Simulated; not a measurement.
## A computed series for hypothetical P6_3/mmc GeS2: stacking variants

The parent structure is GeS2 in the 2H-MoS2 type structure (space group P6_3/mmc, No. 194; a = 3.427 Å, c = 10.622 Å; a hypothetical phase, not in the database extracts checked; layered, stacked along the Cartesian z axis).

Each stacking is fully relaxed; a/√3 is a third of the long diagonal of a hexagonal layer's cell, and shifts in brackets are in units of the in-plane vectors.

Computed with an electronic-structure code, PBE-D3(BJ), PAW, cutoff 420 eV, spin-orbit coupling left out.

Notes on the quantities. energy relative to the base: σ→0; to 0.01 eV only: unlike meshes or grids.

| case | volume per atom | energy relative to the base | band gap |
|---|---|---|---|
| base | 18.01 Å³ | 0.00 eV/atom | zero |
| two layers a cell, second shifted by a/√3 one way, start P-6m2 | 17.94 Å³ | +0.01 eV/atom | zero |
| two layers a cell, second turned by 180° and shifted by a/√3 the other way, start P6_3/mmc | 17.68 Å³ | -0.01 eV/atom | zero |
| one layer a cell, next layer shifted by a/√3 one way, start R3m | 17.89 Å³ | 0.00 eV/atom | zero |
| one layer a cell, next layer not shifted, start P-6m2 | 21.20 Å³ | -0.09 eV/atom | at most 0.35 eV (on the k-mesh) |

In the last case the layers joined on relaxing: sulfur atoms of neighbouring layers formed S–S bonds of 2.15 Å, so its lower energy, larger volume and gap belong to a newly bonded structure and not to a mere change of stacking. Its gap was read on a 14 × 14 × 9 mesh and may be smaller or closed between the mesh points. Stability against distortions was not tested. The final runs are not spin-polarised. The program warned that a D3 coordination switch lies within reach, so dispersion energies are less smooth here.
